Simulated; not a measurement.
A working input for TmInCo4 (F-43m, 6 atoms in the cell) (DFT, LDA (PW92), plane waves, default PAW files made with PBE):

Input:
```yaml
# TmInCo4
crystal:
  lattice:
    - [0.00000000, 3.50506500, 3.50506500]
    - [3.50506500, 0.00000000, 3.50506500]
    - [3.50506500, 3.50506500, 0.00000000]
  atoms:
    - { symbol: Tm, position: [0.25000000, 0.25000000, 0.25000000], spin: 2.0 }
    - { symbol: In, position: [0.00000000, 0.00000000, 0.00000000] }
    - { symbol: Co, position: [0.62536000, 0.62536000, 0.62536000], spin: 3.0 }
    - { symbol: Co, position: [0.12392000, 0.62536000, 0.62536000], spin: 3.0 }
    - { symbol: Co, position: [0.62536000, 0.62536000, 0.12392000], spin: 3.0 }
    - { symbol: Co, position: [0.62536000, 0.12392000, 0.62536000], spin: 3.0 }
basis:
  ecutwfc: 420.0
kpoints:
  mp_grid: { grid: [7, 7, 7] }
hamiltonian:
  xc: lda
  pseudopotentials: { kind: paw }
magnetization:
  spin_polarized: true
scf:
  occupations: { method: gaussian, width: 0.1 }
output:
  forces: true
  eigenvalues: true
  stress: true
```

The run converged in 41 iterations: free energy E − TS (on the zero of these files) -38391.1868 eV; Fermi level (on the code's own zero) 16.63 eV; pressure -11.61 GPa; largest force (vector length) 0.052 eV/Å; size of the cell's spin moment 6.38 μB. Each of these slips is then made, one at a time:

(1)
```diff
-    - [0.00000000, 3.50506500, 3.50506500]
-    - [3.50506500, 0.00000000, 3.50506500]
-    - [3.50506500, 3.50506500, 0.00000000]
+    - [0.00000000, 1.85480100, 1.85480100]
+    - [1.85480100, 0.00000000, 1.85480100]
+    - [1.85480100, 1.85480100, 0.00000000]
```

(2)
```diff
-  mp_grid: { grid: [7, 7, 7] }
+  mp_grid: { grid: [7, 7, 7], shift: [1, 1, 1] }
```

Predict the outcome of each change.


(1) Cell lengths in the wrong unit (bohr against Å). The run ended without a result after 17 iterations.
```
refused after 17 iterations: one_centre_occupation = 2.08e0 (threshold 2.00e0); read on the Co atom at site 4 (counted from 0), in its partial waves of l = 1. The loop had accepted its state. The figure is how many electrons the atom's PAW partial-wave expansion lays in one spin orbital inside its sphere. Of a state that the partial waves describe, [...]
```

(2) A mesh shift typed as a flag of 1. The program stopped before any SCF iteration.
```
Error: invalid value for `kpoints.mp_grid.shift`: each number counts steps of the mesh from Γ, half a step is 0.5 and a whole step moves no point: type 0.5 for a flag of 1, and leave whole steps out of any other number: each must be finite and in (-1, 1); got [1, 1, 1]
```

The starting cell comes from a database of computed structures (which also holds hypothetical and non-ambient phases and stackings), without a prior relaxation at this level. The magnetic order is the one reached from the typed start; others were not searched systematically. With U or open f shells several self-consistent states can exist. The f electrons are in the valence without U or exact exchange, which can misplace them near the Fermi level. Spin-orbit terms, which matter for f shells, are left out. In the base run, with a pressure of about -12 GPa the cell is away from its equilibrium volume at this level. The program's pressure includes its estimate of the finite-basis (Pulay) stress.

Left out of this page: 3 runs of the series with a known weakness of the program; 1 run of the series stopped by limits of time or memory.
